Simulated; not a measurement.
## What uniaxial strain ε_xx = +1.26 % does to GaN

Consider GaN in the wurtzite structure (space group P6_3mc, No. 186; a = 3.1833 Å, c = 5.1839 Å). Axes: x lies along a and z along c of the hexagonal cell.

Now apply this change: uniaxial strain ε_xx = +1.26 %, all other strain components held at zero; the atoms relax in the strained cell.

All numbers come from Kohn–Sham DFT with the r2SCAN functional, run with PAW and 500 eV plane waves, no SOC, earlier PAW set. Γ-centred 12×12×7 mesh, Fermi–Dirac width 0.05 eV.

| quantity | base | changed | shift |
|---|---|---|---|
| volume per atom | 11.37 Å³ | 11.52 Å³ | +0.143 Å³ |
| space group | P6_3mc (No. 186) | Cmc2_1 (No. 36) | – |
| energy relative to the base (free energy F) | 0 meV/atom | +2.0 meV/atom | +2.0 meV/atom |
| pressure (mean of the normal stresses, compression positive) | 0.00 GPa | -2.40 GPa | -2.40 GPa |
| band gap | 2.35 eV | 2.25 eV | -0.10 eV |
| gap character | direct at Γ | direct at Γ | – |
| electron mass (principal values) | 0.17, 0.19, 0.19 mₑ (at Γ) | 0.17, 0.18, 0.18 mₑ (at Γ) | – |
| hole mass (principal values) | – | 0.18, 2.1, 2.1 mₑ (at Γ) | – |
| valence-band top at Γ (three highest levels, from the VBM) | 0.00, 0.00, -0.04 eV | 0.00, -0.03, -0.07 eV | – |
| stress (xx, yy, zz, yz, xz, xy; compression positive) | – | (-4.43, -1.62, -1.15, 0.00, 0.00, 0.00) GPa | – |

Final structure:

```
GaN
1.0
    3.22341     0.00000     0.00000
   -1.61170     2.75682     0.00000
    0.00000     0.00000     5.18388
Ga N
2 2
Direct
  0.66710   0.33419   0.00150
  0.33290   0.66581   0.50150
  0.66781   0.33563   0.62370
  0.33219   0.66437   0.12370
```

Masses are band curvatures over ±0.01 Å⁻¹ around the edge. Whether these cells are dynamically stable was not tested. Labels are those of the standard path for the cell's own space group.
